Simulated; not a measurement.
## (Mg,Zn,Cd)O: Cd6Mg3Zn7O16

A 32-atom cell of (Mg,Zn,Cd)O started in the rock salt structure, site fractions Mg 0.188, Zn 0.438, Cd 0.375, short-range order -0.07 in the first shell of the mixed sites (0 is random, a negative value favours unlike neighbours), space group P1 at the end.

Method: PBE (plane waves to 420 eV, PAW). No spin–orbit coupling; PBE gaps are too small against experiment. Its k-point mesh 3×3×3, Fermi–Dirac width 0.01 eV.

```
Property                                                                                                                                                                                                                   Value
----------------------------------------------  --------------------------------------------------------------------------------------------------------------------------------------------------------------------------------
volume per atom                                                                                                                                                                                                         11.50 Å³
Cd–O bonds                                                                                                                                                                          2.338 Å on average, from 2.239 to 2.497 (35)
O–Zn bonds                                                                                                                                                                          2.155 Å on average, from 2.046 to 2.292 (34)
Mg–O bonds                                                                                                                                                                          2.191 Å on average, from 2.105 to 2.320 (18)
check of the structure type                     not passed: over a tenth of the atoms count other neighbours than the ideal type within 1.2 times their shortest bond (scaled by covalent radii), so no mixing enthalpy is given
PBE gap over the mesh and listed points off it                                                                                                                                                                           0.12 eV
```

```xyz
32
Lattice="-4.4948 4.5485 4.4425 4.5052 -4.5817 4.4865 4.5090 4.5960 -4.4760" Properties=species:S:1:pos:R:3 pbc="T T T"
Zn     4.4412     2.1972    -2.2497
Zn     4.4873    -0.2039     0.0370
Zn     4.6839    -2.2578     2.2524
Zn     2.2794     4.5420    -2.2224
Cd     0.0504    -0.0413     0.0360
Mg     2.3089     2.3796    -0.0539
Cd     2.2383    -0.0323     2.2117
Cd     4.5059     2.2015     2.1906
Cd     2.2554    -2.3148     4.4483
Mg     0.0172     4.5413    -0.0261
Zn     0.0277     2.2853     2.2305
Cd     2.2641     4.5694     2.2337
Zn     0.0264     0.0352     4.4093
Mg     2.2502     2.2499     4.4894
Cd    -2.2341     4.5305     2.2409
Zn    -2.1766     2.0172     4.4653
O      2.3133     0.0958     4.4623
O     -2.1988     2.1968     2.4209
O      2.1698     4.5256    -0.1039
O      0.0350     2.2240     4.5297
O      2.1734     2.3034     2.2612
O      0.0049     0.2003     6.6325
O     -0.1195     6.7576     0.0221
O      2.4993     0.2842     0.0101
O      0.0095     4.4600     2.1743
O      1.9961    -2.2852     2.0282
O      6.5697    -0.0768     0.1351
O      0.0866     2.3770    -0.0585
O      2.3467     2.3983    -2.2501
O     -0.1250     0.2020     2.2955
O      4.4517     2.5596    -0.1042
O      4.5943    -0.1685     2.2872
```
